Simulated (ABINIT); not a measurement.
Several settings converged on Bi (R-3m, 2 atoms in the cell)

```yaml
crystal:
  lattice:
    - [4.14499, -2.26363, 0.00000]
    - [4.14499, 2.26363, 0.00000]
    - [2.90880, 0.00000, 3.72073]
  atoms:
    - { symbol: Bi, position: [0.23824, 0.23824, 0.23824] }
    - { symbol: Bi, position: [0.76600, 0.76600, 0.76600] }
```

Base method: PBEsol, norm-conserving pseudopotentials (PseudoDojo nc-sr-04 PBEsol standard) (plane waves; ABINIT).

Base settings: pseudos = [Bi.upf]; ecut = 33 Ha; occopt = 7; tsmear = 0.1 eV; ngkpt = 3 3 3; nshiftk = 1; shiftk = 0 0 0; potentials = PseudoDojo nc-sr-04 PBEsol standard; nband = 21; kptopt = 2.

The count of work is k-points × plane waves × bands × iterations; it is no time. Core times come from one kind of shared machine, to one figure; runs under 30 s give none.

**The plane-wave cutoff**

The second cell is the first with its lattice scaled by 0.98.

The mesh stays at the base's, so the ladder's end is converged at best in this setting alone.

Only quantities that move along the ladder and can be compared are tabulated.

Bi is a semimetal: the gap below is only that between the levels at the points of the coarse 3 × 3 × 3 mesh, which misses the band overlap. It shows convergence with the cutoff, not a band gap of Bi.

| ecut | free energy less the last step's (meV/atom) | energy of the compressed cell less the first (meV/atom) | pressure (GPa) | largest difference of a force vector from the last step's (eV/Å) | gap on the mesh (eV) | count of work / last | core time / last (rough) |
|---|---|---|---|---|---|---|---|
| 12 Ha | 45163.60 | -643.42 | -543.93 | 0.084 | 1.182 | 0.078 | – |
| 15 Ha | 15557.81 | 123.62 | -270.03 | 0.099 | 1.257 | 0.098 | – |
| 18 Ha | 4673.35 | 71.14 | -110.98 | 0.019 | 1.282 | 0.13 | – |
| 23 Ha | 437.62 | 11.06 | -17.07 | 0.004 | 1.288 | 0.19 | 0.2 |
| 30 Ha | 5.44 | 9.94 | -1.23 | 0.000 | 1.289 | 0.28 | 0.2 |
| 33 Ha | 0.46 | 9.87 | -0.89 | 0.000 | 1.289 | 0.32 | 0.3 |
| 66 Ha | 0.00 | 9.87 | -0.85 | 0.000 | 1.289 | 1.0 | 1 |

Coarsest ecut that holds the forces within 0.005 eV/Å of the last step, with all finer ones: 23 Ha, at 0.19 of the last step's count of work and about 0.2 of the last step's time; the step before is off by 0.019 eV/Å.

Coarsest ecut that holds the energy of the compressed cell less the first within 2 meV/atom of the last step, with all finer ones: 23 Ha, at 0.19 of the last step's count of work and about 0.2 of the last step's time; the step before is off by 61 meV/atom.

Coarsest ecut that holds the free energy within 1 meV/atom of the last step, with all finer ones: 33 Ha, at 0.32 of the last step's count of work and about 0.3 of the last step's time; the step before is off by 5.4 meV/atom.

The energy difference between the two cells stays within 1 meV/atom of the last step's from 30 Ha on, the total only from 33 Ha on: much of the error is common to both cells and cancels.

At the lowest cutoff the pressure lies 543 GPa under the last step's, the usual sign of Pulay stress in an incomplete plane-wave basis.

**The cutoff for other potential files**

Level: DFT, PBEsol, plane waves, PAW (JTH v2.0 PBE PAW, files made for PBE).

In this ladder: pseudos = [Bi.GGA_PBE-JTH.xml]; potentials = JTH v2.0 PBE PAW; pawxcdev = 0; ixc = -116133. Moved along: pawecutdg.

The second cell is the first with its lattice scaled by 0.98.

The mesh stays at the base's, so the ladder's end is converged at best in this setting alone.

Only quantities that move along the ladder and can be compared are tabulated.

```tsv
ecut	free energy less the last step's (meV/atom)	energy of the compressed cell less the first (meV/atom)	pressure (GPa)	largest difference of a force vector from the last step's (eV/Å)	count of work / last	core time / last (rough)
9 Ha	1036.60	16.41	-17.72	0.009	0.079	0.2
11 Ha	311.09	5.55	-5.81	0.005	0.15	0.2
14 Ha	210.62	10.99	-1.24	0.002	0.19	0.2
20 Ha	42.11	10.66	-1.15	0.000	0.33	0.3
30 Ha	7.62	11.11	-0.85	0.000	0.58	0.6
40 Ha	0.00	11.10	-0.85	0.000	1.0	1
```

Coarsest ecut that holds the energy of the compressed cell less the first within 1 meV/atom of the last step, with all finer ones: 14 Ha, at 0.19 of the last step's count of work and about 0.2 of the last step's time; the step before is off by 5.5 meV/atom.

Coarsest ecut that holds the free energy within 5 meV/atom: not settled: the last two steps still differ by 7.6 meV/atom, over half the tolerance, so the ladder does not show it.

At the lowest cutoff the pressure lies 16.9 GPa under the last step's, the usual sign of Pulay stress in an incomplete plane-wave basis.

**The relaxed cell against the cutoff**

On Bi (R-3m, 2 atoms in the cell): atoms on their sites.

In this ladder: kptopt = 1; toldfe = default; tolvrs = 1e-11; ionmov = 2; ntime = 40; tolmxf = 0.0001 Ha/bohr; optcell = 2; dilatmx = 1.08; ecutsm = 0.5 Ha.

The mesh stays at the base's, so the ladder's end is converged at best in this setting alone.

Only quantities that move along the ladder and can be compared are tabulated.

```csv
ecut,relaxed volume (Å³/atom),relaxation steps,core time / last (rough)
16 Ha,33.698,24,0.7
23 Ha,34.726,12,0.6
33 Ha,34.429,11,0.8
40 Ha,34.432,10,1
```

Coarsest ecut that holds the relaxed volume within 0.034 Å³/atom of the last step, with all finer ones: 33 Ha; the step before is off by 0.29 Å³/atom.

At the lowest cutoff the cell relaxes to a volume 2.1 % smaller than at the highest.

On the base run: the starting cell has typed, rounded lattice constants, without a prior relaxation at this level. Its lattice was rescaled by up to half a per cent. One atom was moved a little off its site on purpose. Spin-orbit coupling is off.
